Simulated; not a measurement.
SiSe₂ (Ibam, No. 72, 6 atoms in the cell; start mp-1179443)

Computed with r²SCAN+rVV10 (PAW).

Run with plane-wave cutoff 560 eV, 8×8×8 k mesh, Fermi–Dirac smearing 0.01 eV, scalar-relativistic PAW data made under PBE.

Cell (relaxed at this level):

```cif
data_Se4Si2
_chemical_formula_sum 'Si2 Se4'
_space_group_name_H-M_alt 'P 1'
_space_group_IT_number 1
_cell_length_a 6.35833
_cell_length_b 6.35833
_cell_length_c 6.35833
_cell_angle_alpha 123.665
_cell_angle_beta 82.464
_cell_angle_gamma 125.227
loop_
_space_group_symop_operation_xyz
  'x, y, z'
loop_
_atom_site_label
_atom_site_type_symbol
_atom_site_fract_x
_atom_site_fract_y
_atom_site_fract_z
_atom_site_occupancy
Si1 Si 0.75000 0.75000 0.00000 1
Si2 Si 0.25000 0.25000 0.00000 1
Se1 Se 0.37554 0.71438 0.08992 1
Se2 Se 0.62446 0.28562 0.91008 1
Se3 Se 0.12446 0.21438 0.33885 1
Se4 Se 0.87554 0.78562 0.66115 1
```

```yaml
band_gap: 2.03 eV (on the SCF k mesh)
"Γ–Γ gap": 3.57 eV
```

Note: the relaxation could not lower the start's symmetry, so the cell can be a saddle point above a distorted one.

Spin–orbit coupling is not included.

Static lattice: no zero-point or thermal effects.

A start named mp-… is a Materials Project structure, which need not be a measured phase.
